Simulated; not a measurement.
# Effective masses and thermopower of BaTiO3 under load (space group Pm-3m)

Here is the system:

```
BaTiO3
1.0
    3.93540     0.00000     0.00000
    0.00000     3.93540     0.00000
    0.00000     0.00000     3.93540
Ba Ti O
1 1 3
Direct
  0.50000   0.50000   0.50000
  0.00000   0.00000   0.00000
  0.50000   0.00000   0.00000
  0.00000   0.50000   0.00000
  0.00000   0.00000   0.50000
```

These are PBEsol with spin-orbit coupling, rigid bands (plane waves, PAW) values and carry that method's errors. Condition of this run: hydrostatic pressure 5 GPa (the target of the relaxation). How the cell was made: cell and atoms relaxed with PBEsol, then loaded as said.

```json
{
  "band_gap": "1.85 eV",
  "electron conductivity mass (300 K, dilute)": "0.67 mₑ",
  "hole conductivity mass (300 K, dilute)": "1.69 mₑ",
  "effective density of states N_c (300 K)": "6.1e19 cm⁻³",
  "effective density of states N_v (300 K)": "3.0e20 cm⁻³",
  "density_of_states_mass_electrons": "1.82 mₑ",
  "density_of_states_mass_holes": "5.3 mₑ",
  "Seebeck coefficient, n-type 1e19 cm⁻³, 300 K": "-400 μV/K",
  "Seebeck coefficient, p-type 1e19 cm⁻³, 300 K": "542 μV/K"
}
```

Rigid bands; masses and Seebeck coefficients take one relaxation time τ for all states and one kind of carrier; polarons and phonon drag are left out.

BaTiO3 under load (space group Pm-3m) is not the form stable at room temperature and pressure; it is a metastable, high-pressure, high- or low-temperature or hypothetical form.
